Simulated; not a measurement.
A 16-atom cell of (Si,Ge) started in the diamond structure, site fractions Si 0.625, Ge 0.375, short-range order -0.07 in the first shell of the mixed sites (0 is random, a negative value favours unlike neighbours), space group I-4m2 at the end, an ordered arrangement that its symmetry holds. The mixed sublattice has 16 sites.

The mixing enthalpy is taken against the end members in the diamond type, relaxed in the same cell and mesh.

These are PBE (plane waves to 420 eV, PAW) values and carry that method's errors. No spin–orbit coupling; PBE gaps are too small against experiment. Its k-point mesh 4×4×4, Fermi–Dirac width 0.01 eV.

| cell | energy at zero smearing (eV) |
|---|---|
| Si | -10172.932 |
| Ge | -68719.656 |
| Ge3Si5 | -32127.675 |

Q: Work out the mixing enthalpy per mixed site and the interaction parameter Ω of a regular solution.

A: With x = 6/16 of the second end member, ΔH = [-32127.675 − 10/16 × (-10172.932) − 6/16 × (-68719.656)] / 16 = 17 meV against the separate end members. Ω = ΔH / x(1 − x) = 74 meV.
